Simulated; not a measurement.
Faces of alpha quartz in 1x1 cells, as slabs relaxed from ideal cuts; for each face the lowest of the symmetric, stoichiometric cuts and spin starts that were computed. The slabs keep the symmetry of their cuts; they are metastable cleaved faces. Real quartz heals the broken bonds by reconstructing, on (0001) even within a 1x1 cell, or by taking up water, which lowers γ a lot. No spin-orbit coupling, no Hubbard U.

These are PBE (plane waves to 420 eV, PAW) values and carry that method's errors.

```json
[
 {"face": "(0001)", "cell area (Å²)": "21.83", "outermost plane spacing of the ideal cut (Å)": "0.71", "γ unrelaxed (J/m²)": "3.07", "γ relaxed (J/m²)": "…", "ionisation potential, top face (eV)": "10.07"},
 {"face": "(10-10)", "cell area (Å²)": "27.66", "outermost plane spacing of the ideal cut (Å)": "0.69", "γ unrelaxed (J/m²)": "3.11", "γ relaxed (J/m²)": "2.36", "ionisation potential, top face (eV)": "9.76"},
 {"face": "(10-11)", "cell area (Å²)": "35.24", "outermost plane spacing of the ideal cut (Å)": "0.59", "γ unrelaxed (J/m²)": "2.65", "γ relaxed (J/m²)": "…", "ionisation potential, top face (eV)": "…"}
]
```

Question: Fill in the missing entries.

Answer: 
- (0001), γ relaxed (J/m²): 2.20
- (10-11), γ relaxed (J/m²): 2.05
- (10-11), ionisation potential, top face (eV): 9.27
